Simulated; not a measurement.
InP (R3m), PBE with spin-orbit coupling, rigid bands: Condition of this run: uniaxial stress along [111] of 1 GPa (compression positive) (the target of the relaxation). band gap 0.63 eV, N_c = 3.71e17 cm⁻³ and N_v = 1.16e19 cm⁻³ at 300 K, direction-averaged conductivity masses of 0.0660 mₑ (electrons) and 0.438 mₑ (holes). Take k_BT = 0.02585 eV.

Q: Find the intrinsic carrier density and the intrinsic Fermi level.

A: n_i = √(N_c N_v) exp(−E_g/2k_BT) = 2.07e18 × exp(−12.18) = 1.1e13 cm⁻³. The level lies (k_BT/2) ln(N_v/N_c) = 44 meV from mid-gap (positive towards the conduction band). Each 0.1 eV added to the gap lowers n_i by a factor of 6.9.

Q: What thermal injection velocity √(2k_BT/πm) limits a ballistic channel?

A: 2.09e7 cm/s for electrons and 8.13e6 cm/s for holes, a ratio of √(m_h/m_e) = 2.58, for dilute carriers.

Rigid, parabolic bands with the computed gap; masses take one relaxation time for all states. Holes are much lighter along the stress axis than across it, so their injection velocity depends on the channel's direction. PBE's gap is far too small for InP, which puts n_i orders of magnitude too high. Geometry: cell and atoms relaxed with PBEsol.
